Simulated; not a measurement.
For antifluorite Li2Te, PBE (plane waves, PAW) gives:

| Item | Result |
|---|---|
| lattice constant a | 6.515 Å |
| bulk modulus | 26.0 GPa |
| cohesive energy | 2.92 eV/atom |
| band gap at the measured cell | 2.51 eV |

**Question.** What does Hartree–Fock (plane waves, PAW) give for the same quantities?

**Answer.** 
- lattice constant a: 6.692 Å (rises by 2.7 %)
- bulk modulus: 24.0 GPa (shrinks by 7.7 %)
- cohesive energy: 2.16 eV/atom (decreases by 0.76 eV/atom)
- band gap at the measured cell: 8.35 eV (increases by 5.84 eV)

For comparison: lattice constant a 6.517 Å (measured, temperature not stated, no zero-point or thermal correction; as tabulated in Syrotyuk et al. (2015), arXiv:1510.06546).

Changes are worked out from the printed values.

Unless a cell is named, each level is at its own relaxed cell (PBE 23.04, Hartree–Fock 24.97 Å³/atom).

Levels without +SOC leave out spin–orbit coupling, which shifts energies and cells of such heavy elements.

Spin–orbit coupling is included only where a level's name says +SOC; with heavier elements it mostly lowers gaps and can invert bands. Density-functional gaps are differences of (generalised) Kohn–Sham levels.

The program's density-functional and Hartree–Fock values are scalar-relativistic unless marked +SOC, with PAW data made under PBE.
